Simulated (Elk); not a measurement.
## Several settings converged on MgO (I4mm, 2 atoms in the cell)

```
MgO
1.0
    0.00000     2.09869     2.09869
    2.09869     0.00000     2.09869
    2.09869     2.09869     0.00000
Mg O
1 1
Direct
  0.01191   0.01191   0.98809
  0.50000   0.50000   0.50000
```

Base method: PBE, all-electron FP-LAPW, Elk's shipped species files, default APW+lo basis run with Elk.

Base settings: xctype = 20; swidth = 0.000734986 Ha; ngridk = 4 4 4; rmtscf = 0.9; maxscl = 100.

**The density cutoff**

The second cell is the first with its lattice scaled by 0.98.

The mesh stays at the base's, so the ladder's end is converged at best in this setting alone.

Only quantities that move along the ladder and can be compared are tabulated; the gap is left out on so coarse a mesh.

| gmaxvr | free energy less the last step's (meV/atom) | energy of the compressed cell less the first (meV/atom) |
|---|---|---|
| 7.8 1/bohr | 3.29 | 43.21 |
| 8.7 1/bohr | -1.46 | 46.59 |
| 9.5 1/bohr | -0.50 | 44.32 |
| 11 1/bohr | 0.12 | 44.66 |
| 12.3 1/bohr | 0.30 | 44.51 |
| 13.5 1/bohr | 0.09 | 44.52 |
| 15.6 1/bohr | 0.00 | 44.49 |

Coarsest gmaxvr that holds the free energy within 2 meV/atom of the last step, with all finer ones: 8.7 1/bohr; the step before is off by 3.3 meV/atom.

Coarsest gmaxvr that holds the energy of the compressed cell less the first within 0.5 meV/atom of the last step, with all finer ones: 9.5 1/bohr; the step before is off by 2.1 meV/atom.

**The setting lmaxapw**

The mesh stays at the base's, so the ladder's end is converged at best in this setting alone.

Only quantities that move along the ladder and can be compared are tabulated; the gap is left out on so coarse a mesh.

| lmaxapw | free energy less the last step's (meV/atom) |
|---|---|
| 6 | -16.73 |
| 7 | -6.07 |
| 9 | -0.37 |
| 10 | -0.06 |
| 12 | 0.00 |
| 14 | 0.00 |

Coarsest lmaxapw that holds the free energy within 1 meV/atom of the last step, with all finer ones: 9; the step before is off by 6.1 meV/atom.

On the base run: the starting cell has typed, rounded lattice constants, without a prior relaxation at this level. Its lattice was rescaled by up to half a per cent. One atom was moved a little off its site on purpose. Values depend on the basis (sphere radii, cutoffs, local orbitals), which need not be converged.

Left out of this page: 2 runs of the series outside the window shown, repeating another row's setting, or not comparable.
